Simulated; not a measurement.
## Worked sum: energy of the reaction between neutral defects in Si (diamond, Fd-3m)

Subject: the energy of the reaction between neutral defects in Si (diamond, Fd-3m). Reaction: 2 cell B → cell A + 216 Si (diamond). The sign is products less reactants.

A: a supercell of 216 sites of Si (diamond, Fd-3m) with O off the lattice sites (2 Si at 1.64–1.67 Å); O off the lattice sites (2 Si at 1.63–1.66 Å); the closest two of these centres are 2.5 Å apart; spin state with PBE: run without spin.

B: a supercell of 216 sites of Si (diamond, Fd-3m) with O off the lattice sites (2 Si at 1.63 Å); spin state with PBE: run without spin.

Method: PAW, neutral cells at 0 K with nuclei at rest, on structures from PBE. The program runs with its default PAW set. Larger cells are relaxed from a start prepared with the learned potential CHGNet till forces fall under 0.03 eV/Å, which some starts already meet. A dispersion term (D3(BJ), or D4 for r2SCAN) was computed beside these levels and is taken off wherever the name lacks it. Cell A has symmetry Cm within 0.02 Å and got no random move, so less symmetric positions, which may lie lower, weren't tried. Cell B has symmetry Cm within 0.02 Å and got no random move, so less symmetric positions, which may lie lower, weren't tried.

Total energies of the cells in eV, at zero smearing width. They compare only within one column; the weights balance every element.

```
cell          atoms  weight            PBE
------------  -----  ------  -------------
A: Si:2 O_i     218      +1  -138467.37177
B: Si:O_i       217      −2  -137899.46373
Si (diamond)    216      +1  -137331.84105
```

PBE: (-138467.37177) − 2 × (-137899.46373) + (-137331.84105) = -0.285 eV.

What follows from the PBE value: Per mole of the reaction as written, -0.285 eV × 96.485 = -27.5 kJ.
